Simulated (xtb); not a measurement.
xtb 6.7.1, GFN2-xTB: Nb(NtBu)(OiPr)2(Me) (CC(C)[O][Nb]([CH3])(=[N]C(C)(C)C)[O]C(C)C), 41 atoms. The geometry is a generated start, not checked to be a minimum at this level.

```
Item                                                                                                            Value
------------------------  -------------------------------------------------------------------------------------------
method                                                                                                       GFN2-xTB
--acc                                                                                                     1 (default)
--etemp (K)                                                                                             300 (default)
detailed input (--input)  none: ANC optimiser, Lindh (1995) Hessian, microcycle=20, maxdispl=1.0, hlow=0.01 (default)
basis functions                                                                                                    92
valence electrons                                                                                                  92
```

Charge 0 and multiplicity 1 are set for this test and not shown to be the ground state.

The structure is relaxed from this start with --opt LEVEL for the levels crude, sloppy, loose, lax, normal, tight, vtight, extreme, once each. Up to the end of the extreme run atoms move by at most 3.6 Å along an axis.

Which level is enough to come within 5 meV of the tightest end point?

tight: 192 cycles against 221, ending 0.15 meV above.

| level | cycles | energy above the extreme run (meV) | gradient norm (eV/Å) |
|---|---|---|---|
| crude | 2 | 100 | 0.044 |
| sloppy | 2 | 100 | 0.044 |
| loose | 2 | 100 | 0.044 |
| lax | 2 | 100 | 0.044 |
| normal | 84 | 40 | 0.011 |
| tight | 192 | 0.15 | 0.015 |
| vtight | 213 | 0.024 | 0.0021 |
| extreme | 221 | — | 0.0022 |
